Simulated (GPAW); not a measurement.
GPAW run on CaSi3Pt (I4mm, 5 atoms in the cell): self-consistent single point.

Method: PBEsol, GPAW PAW datasets PBEsol (made by gpaw-setup) (plane waves; GPAW).

```
CaSi3Pt
1.0
   -2.11513     2.11513     4.92165
    2.11513    -2.11513     4.92165
    2.11513     2.11513    -4.92165
Ca Si Pt
1 3 1
Direct
  0.00201   0.00201   0.00000
  0.40241   0.40241   0.00000
  0.26136   0.76136   0.50000
  0.76136   0.26136   0.50000
  0.64427   0.64427   0.00000
```

Reference input (self-consistent single point, DFT LDA (Perdew-Wang 92), plane waves, GPAW PAW datasets LDA (gpaw-data 1.0.1)): mode = pw; ecut = 550 eV; xc = LDA; kpts = 9 9 9; mesh shift (steps) = 0 0 0; occupations.name = fermi-dirac; occupations.width = 0.136 eV; nbands = -11; convergence.forces = 0.001 eV/Å; symmetry.symmorphic = false; symmetry.tolerance = 0.0005; maxiter = 120. This run's input differs from it in these lines:

```diff
@@ -16,3 +16,3 @@
 calc = GPAW(mode={'name': 'pw', 'ecut': 550},
-            xc='LDA',
+            xc='PBEsol',
             kpts=(9, 9, 9),
```

Its files differ too (potentials: GPAW PAW datasets PBEsol (made by gpaw-setup)).

Output, abridged:

```
     iter     time        total  log10-change:
                         energy   eigst   dens  force
iter:   1 --:--:--   -31.355320
iter:   2 --:--:--   -31.170691   -0.60  -1.19
iter:   3 --:--:--   -30.448734   -1.45  -1.24
iter:   4 --:--:--   -30.319582   -1.87  -1.34
iter:   5 --:--:--   -30.295659   -2.25  -1.44
iter:   6 --:--:--   -30.246514   -2.66  -2.00
iter:   7 --:--:--   -30.235092   -2.81  -2.09
iter:   8 --:--:--   -30.239096c  -3.21  -2.43
iter:   9 --:--:--   -30.233675c  -3.76  -2.53
iter:  10 --:--:--   -30.233275c  -4.26  -2.91
iter:  11 --:--:--   -30.233304c  -5.79  -3.13
iter:  12 --:--:--   -30.233231c  -4.96  -3.17
   [... 4 lines left out ...]
iter:  17 --:--:--   -30.233158c  -6.44  -3.76
iter:  18 --:--:--   -30.233164c  -6.13  -3.77
iter:  19 --:--:--   -30.233162c  -7.25  -3.85
iter:  20 --:--:--   -30.233157c  -6.69  -3.96
iter:  21 --:--:--   -30.233155c  -6.97  -4.16c
iter:  22 --:--:--   -30.233155c  -8.16c -4.29c
iter:  23 --:--:--   -30.233156c  -7.93c -4.34c -2.87
iter:  24 --:--:--   -30.233157c  -8.01c -4.40c -2.32
iter:  25 --:--:--   -30.233157c  -8.37c -4.60c -3.05c
Converged after 25 iterations.

Dipole moment: (0.000000, 0.000000, 0.948489) |e|*Ang

Energy contributions relative to reference atoms: (reference = -542338.233711)

Kinetic:        +10.623254
Potential:       -6.977926
External:        +0.000000
XC:             -32.729451
Entropy (-ST):   -0.087856
Local:           -1.105107
SIC:             +0.000000
--------------------------
Free energy:    -30.277085
Extrapolated:   -30.233157

Showing only first 2 kpts
 Kpt  Band  Eigenvalues  Occupancy
  0    17      6.10535    2.00000
  0    18      8.46446    0.40585
  0    19      8.51745    0.29414
  0    20      8.51746    0.29413

  1    17      6.72910    1.99998
  1    18      7.63069    1.98306
  1    19      7.93114    1.85560
  1    20      9.08078    0.00546

Fermi level: 8.27840

No gap
   [... lines left out ...]
Energy (eV): -30.233157

Forces in eV/Ang:
  0 Ca    0.00000    0.00000   -0.00309
  1 Si    0.00000    0.00000   -0.02068
  2 Si    0.00000    0.00000    0.04407
  3 Si    0.00000    0.00000    0.04407
  4 Pt    0.00000    0.00000   -0.06281

Stress tensor:
     0.004182     0.000000     0.000000
     0.000000     0.004182    -0.000000
     0.000000    -0.000000     0.007356
Stress (GPa, Voigt): [ 0.6701  0.6701  1.1785 -0.      0.      0.    ]
```

The run converged in 25 iterations. GPAW prints stress with tension positive. Against the reference run the pressure goes from -3.49 to -0.84 GPa and the largest force stays similar in size (0.066 to 0.063 eV/Å) but moves from the first Si atom to Pt; the forces on all Si and Pt atoms change sign.

The starting cell comes from a database of computed structures (which also holds hypothetical and non-ambient phases and stackings), without a prior relaxation at this level. Spin polarisation is off.

Cost on one core of a shared machine: roughly 2 min.
